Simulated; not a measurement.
Reference: LiF (Fm-3m), r2SCAN, rigid bands (plane waves, PAW, scalar-relativistic); axes and stresses refer to this cell.

```yaml
crystal:
  lattice:
    - [0.00000, 2.00394, 2.00394]
    - [2.00394, 0.00000, 2.00394]
    - [2.00394, 2.00394, 0.00000]
  atoms:
    - { symbol: Li, position: [0.00000, 0.00000, 0.00000] }
    - { symbol: F, position: [0.50000, 0.50000, 0.50000] }
```

- electron conductivity mass: 0.89 mₑ
- hole conductivity mass: 3.6 mₑ
- Seebeck coefficient, p-type 1e19 cm⁻³: 650 μV/K

### Question
Change: biaxial stress in (001) of -2.4 GPa (compression positive). What happens to electron conductivity mass, hole conductivity mass, Seebeck coefficient, p-type 1e19 cm⁻³?

### Answer
electron conductivity mass moves little, to 0.87 mₑ; hole conductivity mass increases to 3.8 mₑ; Seebeck coefficient, p-type 1e19 cm⁻³ moves little, to 634 μV/K.

### Question
Change: biaxial stress in (111) of -1.2 GPa (compression positive). What happens to electron conductivity mass, hole conductivity mass, Seebeck coefficient, p-type 1e19 cm⁻³?

### Answer
electron conductivity mass moves little, to 0.88 mₑ; hole conductivity mass moves little, to 3.5 mₑ; Seebeck coefficient, p-type 1e19 cm⁻³ moves little, to 641 μV/K.

### Question
Change: biaxial stress in (111) of 2.4 GPa (compression positive). What happens to electron conductivity mass, hole conductivity mass, Seebeck coefficient, p-type 1e19 cm⁻³?

### Answer
electron conductivity mass moves little, to 0.90 mₑ; hole conductivity mass shrinks to 3.4 mₑ; Seebeck coefficient, p-type 1e19 cm⁻³ shrinks to 620 μV/K.

### Question
Change: hydrostatic pressure of -1.2 GPa (compression positive). What happens to electron conductivity mass, hole conductivity mass, Seebeck coefficient, p-type 1e19 cm⁻³?

### Answer
electron conductivity mass moves little, to 0.88 mₑ; hole conductivity mass moves little, to 3.7 mₑ; Seebeck coefficient, p-type 1e19 cm⁻³ moves little, to 652 μV/K.

### Question
Change: hydrostatic pressure of 4.8 GPa (compression positive). What happens to electron conductivity mass, hole conductivity mass, Seebeck coefficient, p-type 1e19 cm⁻³?

### Answer
electron conductivity mass grows to 0.93 mₑ; hole conductivity mass drops to 3.4 mₑ; Seebeck coefficient, p-type 1e19 cm⁻³ moves little, to 646 μV/K.

### Question
Change: uniaxial stress along [001] of -1.2 GPa (compression positive). What happens to electron conductivity mass, hole conductivity mass, Seebeck coefficient, p-type 1e19 cm⁻³?

### Answer
electron conductivity mass moves little, to 0.89 mₑ; hole conductivity mass moves little, to 3.7 mₑ; Seebeck coefficient, p-type 1e19 cm⁻³ moves little, to 647 μV/K.

Masses are for dilute carriers at 300 K, harmonic means over directions unless an axis is named. Seebeck coefficients are for the stated density at 300 K, with one relaxation time for all states and whether or not that doping can be reached. Spin-orbit coupling is left out unless a row names it. Stresses and pressures are the targets of the relaxation.  The structure type is held under load, also where the real crystal would transform.
